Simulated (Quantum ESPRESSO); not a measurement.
Short convergence ladders for PdIn (P4mm, 2 atoms in the cell)

```
PdIn
1.0
    3.25975     0.00000     0.00000
    0.00000     3.25975     0.00000
    0.00000     0.00000     3.25975
In Pd
1 1
Direct
  0.50000   0.50000   0.51534
  0.00000   0.00000   0.00000
```

Base method: PBE, GBRV 1.5 ultrasoft (PBE) pseudopotentials (plane waves; Quantum ESPRESSO).

Base settings: ecutwfc = 40 Ry; ecutrho = 320 Ry; occupations = smearing; smearing = gaussian; degauss = 0.0073499 Ry; potentials = {In: in_pbe_v1.4.uspp.F.UPF, Pd: pd_pbe_v1.4.uspp.F.UPF}; K_POINTS = automatic 7 7 7 0 0 0; conv_thr = 1e-10 Ry; mixing_beta = 0.7.

The count of work is k-points × plane waves × bands × iterations; it is no time. Core times come from one kind of shared machine, to one figure; runs under 30 s give none.

**Shifted k-point meshes**

Only quantities that move along the ladder and can be compared are tabulated.

| K_POINTS | free energy less the last step's (meV/atom) | pressure (GPa) | largest difference of a force vector from the last step's (eV/Å) | count of work / last |
|---|---|---|---|---|
| automatic 2 2 2 1 1 1 | 1036.58 | 14.36 | 0.233 | 0.00073 |
| automatic 4 4 4 1 1 1 | 76.56 | 5.42 | 0.001 | 0.0044 |
| automatic 6 6 6 1 1 1 | -16.56 | 4.13 | 0.002 | 0.013 |
| automatic 8 8 8 1 1 1 | 4.02 | 4.30 | 0.003 | 0.027 |
| automatic 10 10 10 1 1 1 | -1.36 | 4.11 | 0.001 | 0.055 |
| automatic 27 27 27 1 1 1 | 0.00 | 4.17 | 0.000 | 1.0 |

Coarsest K_POINTS that holds the free energy within 5 meV/atom of the last step, with all finer ones: automatic 8 8 8 1 1 1, at 0.027 of the last step's count of work; the step before is off by 17 meV/atom.

Coarsest K_POINTS that holds the forces within 0.005 eV/Å of the last step, with all finer ones: automatic 4 4 4 1 1 1, at 0.0044 of the last step's count of work; the step before is off by 0.23 eV/Å.

Coarsest K_POINTS that holds the pressure within 0.5 GPa of the last step, with all finer ones: automatic 6 6 6 1 1 1, at 0.013 of the last step's count of work; the step before is off by 1.3 GPa.

**The width of Fermi-Dirac smearing**

In this ladder: smearing = fermi-dirac; K_POINTS = automatic 12 12 12 0 0 0.

Narrow widths need finer meshes than wide ones, so the last steps can hold mesh noise.

Only quantities that move along the ladder and can be compared are tabulated; pressure and forces are left out, as mesh noise rules them at narrow widths.

| degauss | free energy less the last step's (meV/atom) | energy extrapolated to zero width less the last step's (meV/atom) |
|---|---|---|
| 0.073499 Ry | -663.97 | 92.67 |
| 0.036749 Ry | -139.05 | 6.44 |
| 0.02205 Ry | -45.81 | -0.92 |
| 0.0073499 Ry | 0.00 | 0.00 |

Widest degauss that holds the energy extrapolated to zero width within 2 meV/atom of the last step, with all finer ones: 0.02205 Ry; the step before is off by 6.4 meV/atom.

Widest degauss that holds the free energy within 5 meV/atom: not settled: the last two steps still differ by 46 meV/atom, over half the tolerance, so the ladder does not show it.

The extrapolation to zero width removes most of the smearing's effect on the energy.

**The mesh under tetrahedron occupations**

In this ladder: occupations = tetrahedra_opt; smearing = default; degauss = default.

Only quantities that move along the ladder and can be compared are tabulated.

```csv
K_POINTS,free energy less the last step's (meV/atom),pressure (GPa),count of work / last,core time / last (rough)
automatic 5 5 5 0 0 0,68.20,4.90,0.019,–
automatic 7 7 7 0 0 0,29.52,4.59,0.043,–
automatic 10 10 10 0 0 0,12.42,4.34,0.13,0.2
automatic 15 15 15 0 0 0,2.32,4.17,0.31,0.2
automatic 23 23 23 0 0 0,0.00,4.15,1.0,1
```

Coarsest K_POINTS that holds the free energy within 5 meV/atom of the last step, with all finer ones: automatic 15 15 15 0 0 0, at 0.31 of the last step's count of work and about 0.2 of the last step's time; the step before is off by 12 meV/atom.

Coarsest K_POINTS that holds the pressure within 0.5 GPa of the last step, with all finer ones: automatic 7 7 7 0 0 0, at 0.043 of the last step's count of work; the step before is off by 0.75 GPa.

On the base run: the starting cell has typed, rounded lattice constants, without a prior relaxation at this level. Its lattice was rescaled by up to half a per cent. One atom was moved a little off its site on purpose. Spin polarisation is off. In the base run, with a pressure of about 4 GPa the cell is away from its equilibrium volume at this level.

Left out of this page: 2 runs of the series outside the window shown, repeating another row's setting, or not comparable; 1 run of the series failed or unconverged.
